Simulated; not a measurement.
Functionals compared on NH2 on the 1x1 (111) surface of rock-salt TiN (cut with top plane Ti), one in a 2x2 cell, started at the site 'top Ti', in the program (plane waves, PAW). The structure was relaxed with PBE; the other rows are single points on it, each with its references at the same level. Cutoff 420 eV (500 eV for r2SCAN).

Host crystal: rock-salt TiN, a metal or without a clear band gap (PBE).

Slab: 31 atoms, 7.2 Å thick at the start under the adsorbate (thin: gaps and levels are the slab's own); k 5x5x1, smearing 0.1 eV, dipole-corrected; 12 atoms held, the rest relaxed; start symmetry kept, larger cells not searched; spin-polarised, no spin-orbit, no U, no dispersion correction. At the end it is bonded to 3 Ti. In PBE it is, or lies within 0.03 eV of, the lowest of the starts that converged. These notes are the PBE run's. r2SCAN: The program's check for a lower electronic state was not made. Adsorption energies are against NH3(g) − ½ H2(g). A negative adsorption energy means that the adsorbate is more stable on the surface than in its reference. The rows end in different magnetic states; in each, the bare bottom face (also Ti) carries moments. The change of the work function is against the clean slab and includes a shift that the bottom face shows too, largest with r2SCAN: the top vacuum level moves against the bottom one by only −1.04 eV (PBE), −1.02 eV (RPBE) and −1.11 eV (r2SCAN).

```csv
functional,adsorption energy (eV),work function of the top face (eV),change of the work function (eV),magnetic moment of the cell (μB),rough cost of the single point
PBE,-1.61,3.50,-1.14,1.09,–
RPBE,-1.39,3.38,-1.16,3.18,around 50 core-minutes (rough)
r2SCAN,-2.19,3.41,-1.38,0.80,around 60 core-minutes (rough)
```

The program is a first-principles code.
